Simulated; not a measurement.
We look at the formation energy of AlP (zinc blende, F-43m) from the elements. Reaction: P (black phosphorus) + Al (fcc) → AlP (zinc blende). A negative value means that the right-hand side lies lower. The value is per atom of the solid.

AlP (zinc blende, F-43m), 2 atoms in the cell, k-point mesh 10×10×10 on the run's own vectors.
```
AlP
1.0
    0.00000     2.72611     2.72611
    2.72611     0.00000     2.72611
    2.72611     2.72611     0.00000
Al P
1 1
Direct
  0.00000   0.00000   0.00000
  0.75000   0.75000   0.75000
```

P (black phosphorus, Cmce), 4 atoms in the cell, k-point mesh 10×8×10 on the run's own vectors. Conventional cell: a = 3.323 Å, b = 10.194 Å, c = 4.161 Å, α = 90.00°, β = 90.00°, γ = 90.00°.

Al (fcc, Fm-3m), 1 atom in the cell, k-point mesh 26×26×26 on the run's own vectors. Conventional cell: a = b = c = 3.983 Å, α = β = γ = 90.00°.

Computed with an electronic-structure code (plane waves, PAW), the program's default PAW set, cutoff 420 eV, 500 eV for r2SCAN. The structures are at rest with PBE+D3(BJ); other levels are single points on them. HSE06 runs on coarser k-point meshes, mended by the PBE difference between the two meshes. Some cells are metallic or hold partly filled levels, where a hybrid on a coarse mesh is less sure. Neutral cells; Fermi-Dirac smearing of at most 0.10 eV in the solids, energies taken to zero width. The lattices are those relaxed with PBE+D3(BJ), so at other levels the solids can be strained, which adds to the spread. A dispersion term (D3(BJ), or D4 for r2SCAN) was computed beside these levels and is taken off wherever the name lacks it. Static lattices, no vibrational contributions.

Predict the value from r2SCAN.

-0.77 eV/atom, for P (black phosphorus) + Al (fcc) → AlP (zinc blende).

How does the value move with the functional?


```json
[
 {"Functional": "PBE+D3(BJ)", "value (eV/atom)": "-0.58", "less r2SCAN": "0.19"},
 {"Functional": "r2SCAN+D4", "value (eV/atom)": "-0.75", "less r2SCAN": "0.02"},
 {"Functional": "HSE06", "value (eV/atom)": "-0.76", "less r2SCAN": "0.01"}
]
```

The levels span 0.19 eV/atom, from r2SCAN (-0.77) to PBE+D3(BJ) (-0.58).

The program is a quantum-chemistry and plane-wave code.
